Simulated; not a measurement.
The slab is Si(100) 2x1 dimer surface, one row of 4 dimers, 5 layers, bottom layer H-capped and fixed, every top atom capped by H; cell 7.7 x 15.3 Å; about 5 Å thick over the host's atoms, 24 atoms held; the lower dihydride is canted and the layers over it are shifted sideways by a few tenths of an Å, alike in all states. All values below come from PBE-D3(BJ) (plane waves to 420 eV, PAW). Sampling: 2x1x1 k points. The slab states were run without spin polarisation. A thicker slab, a larger cell or a denser mesh can move such energies by a tenth of an eV or more. Barriers come from a climbing-image nudged elastic band between relaxed ends, or a saddle search from its top (force threshold 0.05 eV/Å), without zero-point or thermal terms. A partial Hessian shows a single imaginary mode at the top, within the atoms moved. The ends were relaxed from one prepared geometry each.

Step: SiH2 inserts into the Si-H bond. Bonds to break: Si(34)-H(60). Bonds to form or keep: Si(34)-Si(b0), H(60)-Si(b0).

Relaxed start, atoms near the reaction:

```
atom    x (Å)   y (Å)  z (Å)
------  -----  ------  -----
Si(3)   4.076   4.472  7.613
Si(5)   8.725   6.373  6.376
Si(7)   4.692   6.373  6.376
Si(9)   2.875   6.296  4.899
Si(11)  6.709   6.367  5.136
H(31)   4.624   4.465  9.011
Si(32)  1.605   8.309  7.587
Si(34)  4.145   8.309  7.586
Si(35)  4.076  12.145  7.613
Si(36)  8.728  10.243  6.374
Si(38)  4.690  10.243  6.374
Si(40)  2.875  10.137  4.898
Si(42)  6.709  10.210  5.136
H(60)   4.589   8.300  9.056
H(61)   8.829   8.299  9.057
H(63)   4.624  12.121  9.010
Si(b0)  6.708   8.299  8.549
H(b1)   6.709   9.482  9.507
H(b2)   6.709   7.145  9.542
```

Task: Is there a barrier, and what are it and the reaction energy?

Result: Barrier 0.19 eV forward and 1.54 eV back, reaction energy -1.34 eV.

Task: How long are the bonds that change, at the top of the path?

Result: 
```tsv
pair	start (Å)	top (Å)	end (Å)
Si(34)-H(60)	1.53	1.77	3.22
Si(34)-Si(b0)	2.74	2.38	2.35
H(60)-Si(b0)	2.18	1.68	1.50
```
